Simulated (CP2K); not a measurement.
Checking a run of CP2K on Os (P6_3/mmc, 2 atoms in the cell). The aim is a self-consistent single point with DFT PBE, GPW, DZVP-MOLOPT-SR-GTH basis, GTH-PBE potentials (GTH_POTENTIALS).

Cell that was meant: a = 2.7184 Å, b = 2.7184 Å, c = 4.2826 Å, α = 90.00°, β = 90.00°, γ = 120.00°.

Part of the input:

```
  &END DFT
  &SUBSYS
    &CELL
      A 5.13702000 0.00000000 0.00000000
      B -2.56851000 4.44878900 0.00000000
      C 0.00000000 0.00000000 8.09296800
      PERIODIC XYZ
    &END CELL
    &COORD
      SCALED
      Os       0.33333300     0.66666700     0.25000000
      Os       0.66666700     0.33333300     0.75000000
    &END COORD
    &KIND Os
      BASIS_SET DZVP-MOLOPT-SR-GTH
```

Log, with long lists cut:

```
 GLOBAL| Method name                                                        CP2K
   [... lines left out ...]
                        No outer SCF

 Extrapolation method: initial_guess

 Number of electrons:                                                         32
 Number of occupied orbitals:                                                 16
 Number of molecular orbitals:                                                22

 Number of orbital functions:                                                 52
 Number of independent orbital functions:                                     52
 SCF WAVEFUNCTION OPTIMIZATION

  Step     Update method      Time    Convergence         Total energy    Change
     1 NoMix/Diag. 0.20E+00      -     1.00582515      -182.7739204656 -1.83E+02
     2 Broy./Diag. 0.20E+00      -     0.25706423      -180.8180306384  1.96E+00
     3 Broy./Diag. 0.20E+00      -     0.07349405      -182.5729528235 -1.75E+00
     4 Broy./Diag. 0.20E+00      -     0.00713772      -182.9535860761 -3.81E-01
     5 Broy./Diag. 0.20E+00      -     0.00496630      -182.8778213925  7.58E-02
     6 Broy./Diag. 0.20E+00      -     0.00049431      -182.8607415994  1.71E-02
   [... 6 lines left out ...]
    13 Broy./Diag. 0.20E+00      -     0.00000595      -182.8669581014  3.39E-05
    14 Broy./Diag. 0.20E+00      -     0.00000025      -182.8669584722 -3.71E-07
    15 Broy./Diag. 0.20E+00      -     0.00000051      -182.8669588089 -3.37E-07
    16 Broy./Diag. 0.20E+00      -     0.00000009      -182.8669587281  8.08E-08
  *** SCF run converged in    16 steps ***

  Overlap energy of the core charge distribution:               0.00000000000000
  Self energy of the core charge distribution:               -277.75487190043384
  Core Hamiltonian energy:                                     61.03725615798922
  Hartree energy:                                              52.50327239444980
  Exchange-correlation energy:                                -18.61083582858165
  Electronic entropic energy:                                  -0.04177955218776
  Fermi energy:                                                -0.05114132273216

  Total energy:                                              -182.86695872813632
  Total energy (extrapolated to T->0):                       -182.84606895204246

   [... lines left out ...]
 STRESS|                        x                   y                   z
 STRESS|      x       -2.64004757363E+04   9.60778379602E-01   2.88242414938E-07
 STRESS|      y        9.60778379602E-01  -2.63993829967E+04   5.01857667439E-07
 STRESS|      z        2.88242414938E-07   5.01857667439E-07  -3.08153937877E+04
 STRESS| 1/3 Trace                                            -2.78717508402E+04
```

Problem. Is this run sound? If not, what is wrong?

Solution. The run is not sound. The fault is this: cell typed in bohr and read as Angstrom. 1 bohr is 0.529 Å, so a mix-up scales every length by 1.89 or 0.529 and the volume by 6.75 or 0.148. To fix it, give the lengths in the unit that the key or card expects. The run converged in 16 iterations without an error; against the sound input the free energy goes up by 10.4 eV/atom and the pressure goes from 13.98 to -2.79 GPa. Both runs are without spin polarisation, which the nearly isolated open-shell atoms of the stretched cell would need, so the rise in energy is overstated.

An input that runs soundly differs in these lines (not the only fix; some lines may just follow from the change or write a value another way):
```diff
-      A 5.13702000 0.00000000 0.00000000
-      B -2.56851000 4.44878900 0.00000000
-      C 0.00000000 0.00000000 8.09296800
+      A 2.71839400 0.00000000 0.00000000
+      B -1.35919700 2.35419800 0.00000000
+      C 0.00000000 0.00000000 4.28261400
-      SCALED
-      Os       0.33333300     0.66666700     0.25000000
-      Os       0.66666700     0.33333300     0.75000000
+      Os      -0.00000136     1.56946612     1.07065350
+      Os       1.35919836     0.78473188     3.21196050
```

With that input, the run converged in 13 iterations: free energy E − TS -4996.9122 eV; Fermi level (on the code's own zero) 19.03 eV; pressure 13.98 GPa (DFT PBE, GPW, DZVP-MOLOPT-SR-GTH basis, GTH-PBE potentials (GTH_POTENTIALS)).

On the sound input: the starting cell comes from a database of computed structures (which also holds hypothetical and non-ambient phases and stackings), without a prior relaxation at this level. Its lattice was rescaled by a random factor within 2.5 % of one. Spin polarisation is off. Values carry the incompleteness of an atom-centred basis. With a pressure of about 14 GPa the cell is away from its equilibrium volume at this level.
